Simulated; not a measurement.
Consider MgB2 (space group P6/mmm, No. 191; a = 3.075 Å, c = 3.525 Å; relaxed with 0.1 eV smearing). Axes: x lies along a and z along c of the hexagonal cell.

The values are results of an electronic-structure code, PBE, PAW, cutoff 420 eV, without spin-orbit coupling, not measurements.

One thing is altered: the cell is compressed by 1.50 % along x with no lateral relaxation; the atoms relax in the strained cell.

**Question.** Predict the stress tensor and what it implies for the stiffness.

**Answer.** Stress of the strained cell less that of the base (GPa, compression positive):
```
    6.5     0.0     0.0
    0.0     1.0     0.0
    0.0     0.0     0.6
```

Then −Δσ_ii/ε with ε = -0.0150 gives secant stiffness values (nonlinear terms included at this strain): C11 ≈ 435 GPa, C12 ≈ 67 GPa and C13 ≈ 37 GPa.

Stability against distortions was not tested. All final runs are without spin polarisation.
